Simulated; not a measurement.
Functionals compared on H2O on monolayer 1H MoS2, one in a 3x3 cell, started at the site 'over Mo at depth 1.6 Å', in the program (plane waves, PAW). The structure was relaxed with PBE; the other rows are single points on it, each with its references at the same level. Cutoff 420 eV (500 eV for r2SCAN). All four functionals used the mesh 2x2x1.

Host crystal: monolayer 1H MoS2, with a band gap (PBE, scalar-relativistic without spin-orbit coupling).

Slab: 30 atoms; k 2x2x1, smearing 0.01 eV, dipole-corrected; 1 atoms held, the rest relaxed; no symmetry held; no spin, no spin-orbit, no U, no dispersion correction. At the end no host atom lies within bonding distance. In PBE it is, or lies within 0.03 eV of, the lowest of the starts that converged. These notes are the PBE run's. Adsorption energies are against H2O(g). A negative adsorption energy means that the adsorbate is more stable on the surface than in its reference.

```
functional  adsorption energy (eV)  rough cost of the single point
----------  ----------------------  ------------------------------
PBE                          -0.04                               –
RPBE                           [?]        roughly 110 core-seconds
r2SCAN                       -0.07   around 5 core-minutes (rough)
HSE06                        -0.03  around 80 core-minutes (rough)
```

Task: Fill in the missing entries.

Result: 
- RPBE, adsorption energy (eV): 0.01

The program is a code for electronic structure.
